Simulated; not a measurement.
Short convergence ladders for LaAlO3 (Pm-3m, 5 atoms in the cell)

```yaml
crystal:
  lattice:
    - [3.82905, 0.00000, 0.00000]
    - [0.00000, 3.82905, 0.00000]
    - [0.00000, 0.00000, 3.82905]
  atoms:
    - { symbol: La, position: [0.00000, 0.00000, 0.00000] }
    - { symbol: Al, position: [0.50000, 0.50000, 0.50000] }
    - { symbol: O, position: [0.50000, 0.00000, 0.50000] }
    - { symbol: O, position: [0.00000, 0.50000, 0.50000] }
    - { symbol: O, position: [0.50000, 0.50000, 0.00000] }
```

Base method: PBE (plane waves, PAW).

Base settings: basis.ecutwfc = 420 eV; kpoints.mp_grid.grid = 7 7 7; hamiltonian.xc = pbe; hamiltonian.pseudopotentials = {kind: paw} (the program's default PAW files); scf.occupations.method = fermi_dirac; scf.occupations.width = 0.02 eV.

Core times come from one kind of shared machine, to one figure; runs under 30 s give none.

**Zone-centre phonons against the cutoff**

In this ladder: scf.occupations.method = fixed; scf.occupations.width = default; phonons.method = dfpt; phonons.dielectric = true; phonons.rigid_motions = translations.

The mesh stays at the base's, so the ladder's end is converged at best in this setting alone.

Frequencies are those of the unrelaxed cell, without the LO-TO term of polar crystals.

Only quantities that move along the ladder and can be compared are tabulated.

ε∞ and Born charges come from denser meshes that the program picks itself.

| basis.ecutwfc | highest zone-centre frequency (cm⁻¹) | lowest optical frequency (cm⁻¹) | largest Born charge (mean of the diagonal) (e) | mean ε∞ | core time / last (rough) |
|---|---|---|---|---|---|
| 210 eV | 700.3 | 202.6 | 4.219 | 4.811 | 0.4 |
| 250 eV | 717.4 | 152.7 | 4.420 | 4.865 | – |
| 295 eV | 628.8 | 131.5 | 4.510 | 4.847 | – |
| 355 eV | 615.7 | 123.2 | 4.491 | 4.838 | 0.4 |
| 420 eV | 622.2 | 123.9 | 4.488 | 4.836 | 0.6 |
| 505 eV | 622.1 | 124.4 | 4.488 | 4.836 | 0.8 |
| 630 eV | 622.0 | 124.4 | 4.488 | 4.836 | 1 |

Coarsest basis.ecutwfc that holds the largest Born charge (mean of the diagonal) within 0.02 e of the last step, with all finer ones: 355 eV, at about 0.4 of the last step's time; the step before is off by 0.022 e.

Coarsest basis.ecutwfc that holds the lowest optical frequency within 10 cm⁻¹ of the last step, with all finer ones: 295 eV; the step before is off by 28 cm⁻¹.

Coarsest basis.ecutwfc that holds the highest zone-centre frequency within 1 cm⁻¹ of the last step, with all finer ones: 420 eV; the step before is off by 6.3 cm⁻¹.

**Zone-centre phonons against the SCF threshold**

In this ladder: scf.occupations.method = fixed; scf.occupations.width = default; phonons.method = dfpt; phonons.dielectric = true; phonons.rigid_motions = translations.

The mesh stays at the base's, so the ladder's end is converged at best in this setting alone.

Only quantities that move along the ladder and can be compared are tabulated.

ε∞ and Born charges come from denser meshes that the program picks itself.

```tsv
scf.convergence.dr2_threshold	largest Born charge (mean of the diagonal) (e)
0.001 eV	4.575
1e-05 eV	4.488
1e-07 eV	4.488
1e-09 eV	4.488
1e-11 eV	4.488
```

Coarsest scf.convergence.dr2_threshold that holds the largest Born charge (mean of the diagonal) within 0.005 e of the last step, with all finer ones: 1e-05 eV; the step before is off by 0.087 e.

On the base run: the starting cell has typed, rounded lattice constants, without a prior relaxation at this level. Its lattice was rescaled by up to half a per cent.

Keys are those of the program.
